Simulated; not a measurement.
# Effect of one layer a cell, next layer not shifted, start P-6m2 on WSe2

Start from WSe₂ in the 2H-MoS2 type structure (space group P6_3/mmc, No. 194; a = 3.230 Å, c = 12.411 Å; layered, stacked along the Cartesian z axis).

Now apply this change: the layers are restacked (one layer a cell, next layer not shifted, start P-6m2; a/√3 is a third of the long diagonal of a hexagonal layer's cell, and shifts in brackets are in units of the in-plane vectors) and relaxed.

The values are results of DFT with PBEsol-D3(BJ), PAW potentials and a 420 eV plane-wave cutoff, no spin-orbit coupling, earlier PAW set, not measurements. Γ-centred 12×12×5 mesh, Fermi–Dirac width 0.05 eV, for the changed cell.

The volume per atom grows by 1.95 Å³ (18.69 Å³ → 20.64 Å³) and the density falls by 0.95 g/cm³ to 9.17 g/cm³. The shortest interatomic distance remains 2.511 Å and the energy rises by 61 meV/atom. The band gap increases by 0.46 eV, from 0.67 eV to 1.13 eV and the gap character (in this cell's own zone, which can be folded) amounts to indirect, A → K–Γ (47 % along).

Final structure:

```
CELL_PARAMETERS angstrom
      3.23165     0.00000     0.00000
     -1.61582     2.79869     0.00000
      0.00000     0.00000     6.84595
ATOMIC_POSITIONS crystal
  Se 0.66667 0.33333 0.25448
  W  0.33333 0.66667 0.50000
  Se 0.66667 0.33333 0.74552
```

Cost of the whole job for the changed cell (relaxation, final SCF and bands): very roughly 60 core-seconds.

With W present, leaving out spin-orbit coupling can change the band edges. Whether these cells are dynamically stable was not tested. Labels are those of the standard path for the cell's own space group.
